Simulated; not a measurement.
```xyz
37
Lattice="5.3048 0.0000 0.0000 -2.6524 4.5941 0.0000 0.0000 0.0000 34.4800" Properties=species:S:1:pos:R:3 pbc="T T T"
Ti     0.8842     1.5315     9.3601
Ti     0.8840     4.5942     9.3601
Ti    -1.7682     3.0626     9.3601
C     -0.8841     4.5946    10.3715
C      1.7687     3.0624    10.3715
C     -0.8846     1.5311    10.3715
Ti     0.0000     0.0000    11.7389
Ti     0.0000     3.0627    11.7395
Ti     2.6524     1.5314    11.7408
C      0.8851     1.5313    12.9203
C      0.8837     4.5950    12.9203
C     -1.7689     3.0619    12.9203
Ti    -0.8887     4.5869    14.1201
Ti     1.7643     3.0703    14.1201
Ti    -0.8756     1.5311    14.1201
C      0.0000     0.0000    15.4402
C      0.0000     3.0627    15.4394
C      2.6524     1.5314    15.4075
Ti     0.9144     1.5320    16.5177
Ti     0.8685     4.6200    16.5177
Ti    -1.7829     3.0363    16.5177
Ru    -1.2919     3.9175    18.8158
Ru    -0.0943     1.5166    18.8158
Ru     1.3861     3.7542    18.8158
Ru     2.6524     1.5314    18.8134
Ru     0.0000     0.0000    20.9744
Ru    -1.3253     2.3049    20.9808
Ru     2.6587    -0.0047    20.9808
Ru     1.3190     2.2939    20.9808
Ru    -1.3262     3.8284    23.1131
Ru     0.0000     1.5314    23.1131
Ru     1.3262     3.8284    23.1131
Ru     2.6524     1.5314    23.1007
Ru     0.0000     0.0000    25.2082
Ru    -1.3262     2.2971    25.2072
Ru     2.6524     0.0000    25.2072
Ru     1.3262     2.2971    25.2072
```

These are PBE+D3(BJ) (plane waves to 420 eV, PAW) values and carry that method's errors. No spin–orbit coupling; the runs are not spin-polarised. Its k-point mesh 7×7×1, Fermi–Dirac width 0.05 eV. A dipole correction is on.

Problem. Name the layers and their stacking, and give its binding.

Solution. Ru-slab (2×2) on TiC(111), Ti-ended-slab (√3×√3), started at antiparallel, shifted by (2/3,1/3) (layers strained to one cell); the local minimum reached from a spacing of 2.3 Å, and another start can end elsewhere.
* **step of the vacuum level across the stack (top less bottom)**: +0.53 eV
* **interaction energy of the frozen layers**: -388.1 meV/Å²
* **interaction energy without the D3 term at this geometry**: -292.2 meV/Å²
* **work functions of the lower and upper faces**: 4.59 and 5.13 eV
